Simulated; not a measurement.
**By hand: surface energy of the ScSi(010) slab, the mean of its two faces**

We look at the surface energy of the ScSi(010) slab, the mean of its two faces. Reaction: 4 ScSi (Cmcm) → cell A.

A: a slab of ScSi (Cmcm) cut along (010), 8 atoms, rectangular cell of 3.67 × 4.00 Å (14.6 Å²), symmetry Pmma within 0.02 Å, 8.1 Å thick under 16 Å of vacuum, in-plane vectors held at the crystal's; planes from bottom to top: ScSi | Sc | Si × 2 | Sc | ScSi; all atoms within 0.5 Å of the crystal's sites, in a cell too small to show a reconstruction; the host is a cell whose start was taken from, or built on, an entry of a structure database, and that this text hasn't matched to a measured one; spin state with PBE: run without spin.

The program with PAW potentials; structures come from PBE relaxations, nuclei static, no net charge. The program runs with its default PAW set. Other levels take these structures. The lattices are those relaxed with PBE, so at other levels the solids can be strained, which adds to the spread. A dispersion term (D3(BJ), or D4 for r2SCAN) was computed beside these levels and is taken off wherever the name lacks it.

Total energies of the cells in eV, at zero smearing width. They compare only within one column; the weights balance every element.

```json
[
 {"cell": "A: ScSi(010) slab", "atoms": "8", "weight": "+1", "PBE": "-11090.13955", "PBEsol": "-10935.21764"},
 {"cell": "ScSi (Cmcm)", "atoms": "4", "weight": "−2", "PBE": "-5546.59421", "PBEsol": "-5469.34262"}
]
```

PBE: (-11090.13955) − 2 × (-5546.59421) = 3.0489 eV; dividing by 2 × 14.650 Å² and converting at 16.022 J/m² per eV/Å² gives 1.67 J/m².

PBEsol: (-10935.21764) − 2 × (-5469.34262) = 3.4676 eV; dividing by 2 × 14.650 Å² and converting at 16.022 J/m² per eV/Å² gives 1.90 J/m².
